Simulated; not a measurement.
## Ga on the Zn site (broken-bond start) (zinc-blende ZnSe host)

All values below come from PBE, PAW (plane waves to 420 eV). Cell: 64 sites, 2×2×2 repeats of a cell of 8 atoms; final energies on a 2×2×2 shifted mesh. Sites at the start: the Zn site; started 0.95 Å off site, one bond broken. Charged cells carry a point-charge image correction with potential alignment at far atoms. Dielectric constants: PBE linear response of the host. Host gap at this level: 1.15 eV. These values are not converged in cell size to better than tenths of an eV. PBE underestimates the host's gap, which shifts levels and can delocalise carriers. Spin–orbit coupling is left out. Each state is the lowest found from its start.

Formation energies E_f are given with the Fermi level at the valence-band maximum. Chemical conditions: Se-rich (Δμ(Zn) = -1.43 eV, Δμ(Ga) = -1.47 eV, bounded by Ga2Se3 (Cc); only phases computed here count, gases as isolated molecules at 0 K). Reference phases: Ga: alpha gallium, Zn: hcp Zn.

In at least one state atoms left their starting sites on relaxation (a large move, or an atom on the emptied site), so the name describes the start.

Charges with a result: +1, 0, −1. Others weren't obtained, and one of them could lie lower, also by skipping a charge.

```tsv
charge	moment (μB)	largest move off a lattice site (Å)	image correction with alignment (eV)	E_f, Se-rich (eV)
+1	not spin-polarised	0.05	0.17	-0.39
0*	1.0	0.09	–	–
−1†	not spin-polarised	1.63	0.14	–
```

* At this level the carrier isn't localised at the defect: at charge 0 electrons occupy the conduction band. Such a state is shallow or no state of the defect, and this cell gives it no level.

† Not settled in this cell, so no level is given: charge −1: level within 0.1 eV of a band edge or past it.

No other site or start that was run ended lower by more than 0.1 eV.

Flagged in the runs: a strain field that reaches the edge of the cell.
